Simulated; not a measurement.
```
CELL_PARAMETERS angstrom
      4.38166     0.00000     0.00000
      0.00000     4.38166     0.00000
      0.00000     0.00000    12.86670
ATOMIC_POSITIONS crystal
  Cd 0.00000 0.00000 0.00310
  Se 0.50000 0.00000 0.12397
  Cd 0.50000 0.50000 0.24451
  Se 0.00000 0.50000 0.36476
  Cd 0.00000 0.00000 0.48502
  Se 0.50000 0.00000 0.60556
  Cd 0.50000 0.50000 0.72643
  Te 0.00000 0.50000 0.86476
```

Calculation: PBE (plane waves to 420 eV, PAW). Scalar-relativistic, without spin–orbit coupling; with elements this heavy it can move edges by tenths of an eV. Its k-point mesh 6×6×2, Fermi–Dirac width 0.01 eV.

Task: This cell holds two materials in layers. Name them, and give its gap.

Result: A (001) superlattice of 3 double layers of CdSe and 1 of CdTe (both in the zinc blende type), in-plane lattice that of CdSe; the cell holds Cd4Se3Te1 (CdSe held in this type, which need not be the stable form).
* **strain of bulk CdTe held on this lattice, in plane and along the normal**: -6.36 %, then +7.93 %
* **PBE gap of the superlattice over the mesh and listed points off it**: 0.33 eV
